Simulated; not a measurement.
**ZnSiP2: band gap against strain**

ZnSiP2 (chalcopyrite, I-42d, 18.707 Å³/atom at rest, c along z) under an equal strain ε in the (001) plane with the normal axis free, as in a coherent film. PBEsol in a plane-wave DFT program (PAW, default set), 420 eV, 9×9×9 Γ-centred mesh, Fermi-Dirac smearing 0.05 eV; ions are relaxed within the symmetry of each cell. Gaps are the smallest over the k-mesh and a band path, without spin-orbit coupling; in all rows the valence edge lies at Γ and the conduction edge at Γ.

Here s stands for strain and Eg for gap.

```
strain (%)  gap (eV)
----------  --------
0.00           1.161
0.75           1.075
1.50           0.997
2.25           0.922
3.00               ?
```

Problem. Using a straight line, estimate the missing Eg at s = 3.00 from the other rows, showing the fit.

Solution. Means: s 1.1250, Eg 1.0387. About the means, the sum of products is -0.29812 and the sum of squares of s is 2.8125; the slope is their ratio. Least squares gives Eg = 1.1580 - 0.10600·s. Residuals (row less fit): 0.0030, -0.0035, -0.0020, 0.0025; standard error 0.0040 (degrees of freedom: 2). At the withheld row, Eg = 1.1580 - 0.10600 × 3.00 = 0.8400 eV. The calculation gives 0.853 eV, 0.0130 eV above the prediction. The row lies outside the fitted rows, so this is an extrapolation. From the scatter of the fitted rows alone, a prediction at this place has a standard error of 0.0063 eV, so the miss is 2.1 times that.

One order more, fitted to all 5 runs of the series, follows each within 0.001, so the miss is the next term of a smooth law. Rows are the converged runs of the series near zero and its far end; series whose fitted rows scatter by over a few per cent of the range, as at a crossing or softening among them, aren't shown in this form. Most that stay on the fit to the last digits aren't either.
